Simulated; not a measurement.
Start from Sr in the fcc (Cu type) structure (space group Fm-3m, No. 225; a = 5.923 Å). Axes: x, y, z lie along the cube axes.

All numbers come from an electronic-structure code, PBEsol, PAW, cutoff 420 eV, scalar-relativistic without spin-orbit coupling.

Strains are applied to the cell and any free atomic positions relax; under biaxial strain the out-of-plane vector relaxes too.

One change was made to it. Results:

```csv
quantity,base,after
energy relative to the base (free energy F),0 meV/atom,+1.0 meV/atom
shortest interatomic distance,4.188 Å,4.125 Å
"pressure (mean of the normal stresses, compression positive)",0.0 GPa,0.1 GPa
```

### Question
Which change produced these results?
A. biaxial strain −1.00 %, plane normal [001], relaxed out of plane
B. biaxial strain −1.50 %, plane normal [001], relaxed out of plane
C. biaxial strain +2.00 %, plane normal [001], relaxed out of plane
D. biaxial strain +3.00 %, plane normal [001], relaxed out of plane
E. biaxial strain +0.50 %, plane normal [001], relaxed out of plane

### Answer
B, biaxial strain −1.50 %, plane normal [001], relaxed out of plane. For comparison, the shortest interatomic distance in the other runs: biaxial strain +3.00 %, plane normal [001], relaxed out of plane gives 4.154 Å; biaxial strain +2.00 %, plane normal [001], relaxed out of plane gives 4.168 Å; biaxial strain −1.00 %, plane normal [001], relaxed out of plane gives 4.146 Å; biaxial strain +0.50 %, plane normal [001], relaxed out of plane gives 4.184 Å.

Whether these cells are dynamically stable was not tested.
